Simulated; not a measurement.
MoSe2 under a change: S on a Se site, symmetric start

The parent structure is a 12-atom supercell of MoSe₂ in the 2H-MoS2 type structure (space group P6_3/mmc, No. 194; a = 3.305 Å, c = 13.096 Å; layered, stacked along the Cartesian z axis) at its relaxed geometry.

The change: one Se atom is replaced by S, atoms relaxed at fixed cell.

Calculations: plane-wave PAW DFT at the r2SCAN+rVV10 level (unnamed code 500 eV), scalar-relativistic without spin-orbit coupling. Settings: 4×7×2 k-points, 0.01 eV Fermi–Dirac smearing.

| quantity | base | changed | shift |
|---|---|---|---|
| pressure | 0.0 GPa | -1.0 GPa | -1.0 GPa |
| energy gained by relaxation | – | 0.18 eV | – |
| largest displacement of a host atom from its site in the perfect cell | – | 0.07 Å | – |
| mean distance from the defect site to its nearest host atoms | 2.53 Å | 2.42 Å | -0.11 Å |

Final structure:

```xyz
12
Lattice="4.9581 -2.8626 0.0000 1.6527 2.8626 0.0000 0.0000 0.0000 13.0957" Properties=species:S:1:pos:R:3 pbc="T T T"
Mo     4.9572    -0.9537     3.2859
Mo     1.6533    -0.9546     3.2890
Mo     1.6344     0.9647     9.7789
Mo     3.3237    -1.9190     9.7799
S      4.9580    -0.9541     8.2786
Se     1.6539    -0.9549     8.1212
Se     1.6534     0.9538     1.6299
Se     3.3043    -1.9078     1.6291
Se     1.6497     0.9559     4.9452
Se     3.3080    -1.9099     4.9479
Se     4.9557    -0.9528    11.4630
Se     1.6550    -0.9555    11.4258
```

Other magnetic orders, which the real material may have, were not ruled out. The cell is small, so the values are those of an ordered compound at a high defect concentration; dilute-limit values will differ. The defect started on the symmetric site and kept its symmetry, so it may sit on a saddle. Seeded moments were not kept for S on a Se site. The defect cell is spin-polarised and ends with 0.0 μB.
